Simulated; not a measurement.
A structure of CaSi2 (0 0 1) on germanium (1 1 1) (film strained to the substrate, faces as cut) off equilibrium:

```
CELL_PARAMETERS angstrom
      4.07293     0.00000     0.04273
     -2.03647     3.52727    -0.00957
      2.71201    -0.71739    42.32430
ATOMIC_POSITIONS crystal
  Ge 0.43055 0.47106 0.01406
  Ge 0.26854 0.44368 0.07192
  Ge 0.58066 0.11251 0.09192
  Ge 0.50679 0.15854 0.15054
  Ge 0.82322 0.82718 0.17025
  Ge 0.74582 0.78605 0.22912
  Ge 0.06363 0.45200 0.24918
  Ge 0.98907 0.40066 0.30760
  Ca 0.51883 0.44738 0.94308
  Ca 0.99041 0.05788 0.82186
  Si 0.11829 0.80081 0.99390
  Si 0.34956 0.70599 0.77355
  Si 0.92173 0.09537 0.89221
  Si 0.60924 0.42057 0.87270
  Ca 0.47711 0.64225 0.49914
  Ca 0.92921 0.38069 0.37851
  Si 0.10991 0.97570 0.54710
  Si 0.30606 0.06558 0.32806
  Si 0.86214 0.34383 0.44861
  Si 0.54672 0.68660 0.42905
  Ca 0.04424 0.02359 0.72074
  Ca 0.40958 0.64923 0.60016
  Si 0.68578 0.37146 0.76869
  Si 0.77326 0.30985 0.55246
  Si 0.38972 0.66992 0.67018
  Si 0.06020 0.99543 0.65071
```

Level of theory: PBE (plane waves to 420 eV, PAW). No spin–orbit coupling; the runs are not spin-polarised. Its k-point mesh 9×9×1, Fermi–Dirac width 0.05 eV.

Task: What forces act on the atoms (eV/Å, in the order given), and what is the pressure?

Result: 
| atom | Fx | Fy | Fz |
|---|---|---|---|
| Ge1 | -0.042 | -0.043 | 0.383 |
| Ge2 | 0.130 | 0.063 | 0.225 |
| Ge3 | -0.018 | 0.023 | -0.146 |
| Ge4 | 0.148 | -0.068 | 0.058 |
| Ge5 | 0.003 | -0.127 | 0.002 |
| Ge6 | 0.109 | 0.022 | 0.164 |
| Ge7 | -0.049 | -0.066 | -0.256 |
| Ge8 | 0.023 | 0.012 | -0.351 |
| Ca9 | -0.029 | -0.008 | 0.011 |
| Ca10 | -0.093 | 0.000 | -0.186 |
| Si11 | -0.123 | -0.021 | -0.406 |
| Si12 | -0.013 | 0.015 | 0.333 |
| Si13 | 0.107 | -0.107 | 0.727 |
| Si14 | -0.185 | 0.070 | -0.613 |
| Ca15 | -0.004 | 0.076 | 0.216 |
| Ca16 | 0.002 | -0.006 | -0.055 |
| Si17 | 0.014 | 0.024 | -0.347 |
| Si18 | 0.021 | 0.071 | 0.324 |
| Si19 | -0.031 | 0.181 | 0.612 |
| Si20 | 0.038 | -0.180 | -0.734 |
| Ca21 | -0.026 | 0.006 | 0.174 |
| Ca22 | 0.037 | 0.024 | -0.169 |
| Si23 | -0.005 | 0.005 | -0.269 |
| Si24 | -0.011 | 0.010 | 0.302 |
| Si25 | -0.163 | -0.083 | 0.649 |
| Si26 | 0.160 | 0.106 | -0.647 |

Pressure: -1.77 GPa.
